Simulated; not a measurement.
The starting structures come from a database of crystals and need not be the phases stable at ambient conditions.

 Where the default PAW files enter, the runs use the earlier of the program's two default sets.

Here is the system:

```xyz
12
Lattice="5.5107 0.0000 0.0000 -2.2828 5.0156 0.0000 1.6139 2.5078 4.6340" Properties=species:S:1:pos:R:3 pbc="T T T"
Hf     0.0000     0.0000     0.0000
Hf     0.4725     5.0156     2.3170
Si     4.3693     2.5078     2.3170
Si     1.6139     2.5078     0.0000
O      4.5328     5.4582     3.7762
O      5.6742     2.9504     3.1748
O      1.4762     3.8788     0.8578
O      4.2315     3.8788     1.4592
O      3.0643     2.0652     3.1748
O      1.7517     1.1368     0.8578
O      4.5070     1.1368     1.4592
O      1.9229     4.5730     3.7762
```

Space group of this cell: I4_1/amd. The cell is taken as given; by r2SCAN its mean pressure is 2.1 GPa.

Method: r2SCAN (plane waves, PAW).

The current runs along the normal of the first two printed vectors; no spin-orbit coupling. Scaled by the factor s: the length along the current (ions clamped). Meshes 8×8×8 and 6×6 across the current in all rows.

```
s     mean pressure (GPa)  slowest mid-gap decay constant κ (1/Å)
----  -------------------  --------------------------------------
0.97                 10.3                                   0.472
1.00                  2.1                                   0.462
1.03                 -4.9                                       ?
```

Q: Take the slope of the slowest mid-gap decay constant κ against ln s from the two given rows, extrapolate to s = 1.03, and say what the run there gives.

A: Slope = (0.472 − 0.462) / ln 0.97 = -0.328 1/Å. The line gives 0.462 + (-0.328) × ln 1.03 = 0.452 1/Å. The run gives 0.450 1/Å. The difference of 0.002 1/Å is about what the rounding of the rows and the energy grid of the runs can make, so it shows no clear departure from the line.
